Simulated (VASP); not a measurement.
TiSe2: energy against strain

TiSe2 (1T layered, P-3m1, 23.732 Å³/atom and stress up to 0.12 GPa in the relaxed cell, c along z) under a strain ε along c (axis z), the other axes held. PBE in VASP (plane waves, PAW), 480 eV, 14×14×8 Γ-centred mesh, Methfessel-Paxton smearing 0.10 eV; ions are relaxed, or left where forces stay under 0.02 eV/Å, within the symmetry of each cell. Against the start cell, which lies near the measured one, the relaxed cell differs by 9.2 % in volume and 9.1 % in c; the values below rest on it.

Here s stands for strain and y for E less E0.

| strain (%) | E less E0 (meV/atom) |
|---|---|
| -3.00 | ? |
| -2.00 | 0.75 |
| -1.50 | 0.50 |
| -1.00 | 0.30 |
| 0.00 | 0.00 |
| 1.50 | -0.22 |
| 2.00 | -0.25 |

The 6 complete rows are fitted with a parabola, y against s. Least squares gives y = -0.003 - 0.2459·s + 0.0633·s². Residuals (row less fit): 0.008, -0.008, -0.006, 0.003, 0.009, -0.008; standard error 0.011 (degrees of freedom: 3). Twice the quadratic coefficient over the volume, 2 × 0.0633 meV × 10⁴ × 0.1602 / 23.732 Å³, is the elastic constant C33 = about 8.5 GPa.

Task: What does the fit predict for y at s = -3.00, and how far is the calculated value from it?

Result: y = -0.003 - 0.2459 × (-3.0) + 0.0633 × (-3.0)² = 1.304 meV/atom. The calculation gives 1.38 meV/atom, 0.076 meV/atom above the prediction (4.7 % of the range of y in the table). The row lies outside the fitted rows, so this is an extrapolation. From the scatter of the fitted rows alone, a prediction at this place has a standard error of 0.025 meV/atom, so the miss is 3.0 times that.

A polynomial of degree 3 through the 9 other runs of the series gives 1.38 there, so most of the miss is curvature that the fit leaves out. In a metal these values are sensitive to mesh and smearing; energies are taken to zero smearing, stresses follow the free energy. The runs aren't spin-polarised. For TiSe2: without a dispersion term in the relaxation, distances and binding between the weakly bound layers, chains or molecules are unreliable, and so is what depends on them. Rows are the converged runs of the series near zero and its far end, less any whose ions stayed unrelaxed beside relaxed ones; series whose fitted rows scatter by over a few per cent of the range, as at a crossing or softening among them, aren't shown in this form. Most that stay on the fit to the last digits aren't either.
